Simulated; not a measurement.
The starting structures come from a database of crystals and need not be the phases stable at ambient conditions.

Curie temperature of CoPt₃ (Pm-3m, Cu3Au type, 4 atoms a cell, 14.5 Å³ an atom, 2 GPa at this level, PBE in place of PBEsol) from its couplings

Method: PBE (plane waves, PAW).

The ferromagnetic order is imposed; it is stable against small rotations but was not shown to be the lowest.

Couplings at constrained moments on a 10×10×10 mesh. Fermi-Dirac width 0.1 eV. The table holds the five nearest Co–Co shells alone; farther shells also count in J₀. The code flags the spin-wave stiffness as unsettled on this mesh, so distant couplings and the temperatures carry a mesh error.

J is given for unit vectors with both (i,j) and (j,i) in the sum; positive is ferromagnetic.

```csv
site,partner,distance (Å),neighbours,J (meV)
Co1,Co1,3.87,6,0.25
Co1,Co1,5.48,12,-0.95
Co1,Co1,6.71,8,1.02
Co1,Co1,7.75,6,0.80
Co1,Co1,8.66,24,0.26
```

The sum over all neighbours within the mesh's period is J₀ = 23.0 meV.

### Question
Give the mean-field Curie temperature for classical moments, and say how the Tyablikov value compares.

### Answer
k_B T = (2/3) J₀, T = 2 × 23.0 meV / (3 × 0.08617 meV/K) = 178 K. Tyablikov's decoupling gives 156 K, 87 % of it.
